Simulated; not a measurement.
Start from InAgTe$_{2}$ in the chalcopyrite structure (space group I-42d, No. 122).

```xyz
8
Lattice="-3.2844 3.2844 6.5016 3.2844 -3.2844 6.5016 3.2844 3.2844 -6.5016" Properties=species:S:1:pos:R:3 pbc="T T T"
Ag     0.0000     3.2844     3.2508
Ag     0.0000     0.0000     0.0000
In     3.2844     0.0000     3.2508
In     0.0000     0.0000     6.5016
Te     1.6422     1.6055    -1.6254
Te     1.6422     1.6789     4.8762
Te     1.6789    -1.6422     8.1269
Te     1.6055     4.9266     1.6254
```

Cartesian axes are those of the cell as printed.

All numbers come from an electronic-structure code, PBE, PAW, cutoff 420 eV, no spin-orbit coupling.

Strains are applied to the cell and any free atomic positions relax; under biaxial strain the out-of-plane vector relaxes too.

One change was made to it. Results:

The energy goes up by 0.3 meV/atom; the pressure (mean of the normal stresses, compression positive) goes from zero to -0.3 GPa; the shortest interatomic distance grows by 0.008 Å, from 2.814 Å to 2.822 Å.

What was done to the base?
A) uniaxial strain ε_yy = +0.78 %
B) uniaxial strain ε_xx = +1.55 %
C) biaxial strain −3.82 %, plane normal [001], relaxed out of plane

A, uniaxial strain ε_yy = +0.78 %. For comparison, the shortest interatomic distance in the other runs: biaxial strain −3.82 %, plane normal [001], relaxed out of plane gives 2.781 Å; uniaxial strain ε_xx = +1.55 % gives 2.830 Å.

The mesh was chosen for an insulator and is coarse for the gapless case. Whether these cells are dynamically stable was not tested. All final runs are without spin polarisation. Gaps under 0.05 eV, about the width of the smearing, are given as zero.
